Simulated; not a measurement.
Terminations of the (0001) surface of hcp Ti, measured from the surface 'clean 1x1'. Atoms come from or go to: Ag: fcc Ag, Al: fcc Al, Bi: rhombohedral Bi, Cu: fcc Cu, Hf: hcp Hf, Pb: fcc Pb, Pd: fcc Pd, Rh: fcc Rh, Si: silicon, Sn: beta tin, Ti: hcp Ti. ΔE is the energy of forming the row's surface from that one (negative: more stable at these reservoirs); the vacuum level's shift is aligned on the shared bottom. No zero-point or thermal terms. These are constructed structures in small cells; real faces may alloy, dewet or reconstruct in larger ones, and not all known structures of the face are among them. Slabs of about 12 Å with all that they carry, Fermi-Dirac smearing of 0.1 eV. Bottom of the slabs: a bare face, its two planes held. Relaxed from the named starts with such symmetry as they have, on meshes of like density; energies extrapolated to zero smearing; no spin-orbit coupling, no U. Spin-polarised runs, if any, are marked in brackets, and their order is one that fits the cell; the others ran without spin. A dash marks a value that is undefined for that row (no clear gap, or no work function of a gapped slab) or was not read reliably on its mesh.

These are PBE (plane waves to 420 eV, PAW) values and carry that method's errors.

```tsv
surface	atoms added per 1x1	ΔE per 1x1 (eV)	shift of the vacuum level (eV)	work function (eV)
p(2x2) layer of Pb, one a cell, on the site that continues the host's stacking	+0.25 Pb	…	0.00	4.39
p(2x2) layer of Bi, one a cell, on the site that continues the host's stacking	+0.25 Bi	-0.41	0.04	4.43
a pseudomorphic layer of Sn in the other hollow	+1 Sn	-0.56	-0.15	4.23
(√3x√3)R30° surface alloy, Si on one Ti site of the top plane	+0.333 Si, -0.333 Ti	-0.56	-0.26	4.13
a pseudomorphic layer of Hf in the other hollow	+1 Hf	0.20	0.23	4.62
a layer of Pd in place of the third plane	+1 Pd, -1 Ti	-0.86	0.02	4.42
a pseudomorphic layer of Ag in the other hollow	+1 Ag	-0.50	-0.59	3.80
a pseudomorphic layer of Al in the host's stacking	+1 Al	…	0.07	4.45
p(2x2), one Ti site of the top plane empty	-0.25 Ti	…	-0.63	3.76
a pseudomorphic layer of Cu in the host's stacking	+1 Cu	-0.24	-0.66	3.73
a layer of Rh in place of the second plane	+1 Rh, -1 Ti	-0.83	-0.25	4.14
```

Q: Some entries are withheld; supply them.

A: 
- p(2x2) layer of Pb, one a cell, on the site that continues the host's stacking, ΔE per 1x1 (eV): -0.25
- a pseudomorphic layer of Al in the host's stacking, ΔE per 1x1 (eV): -0.73
- p(2x2), one Ti site of the top plane empty, ΔE per 1x1 (eV): 0.24
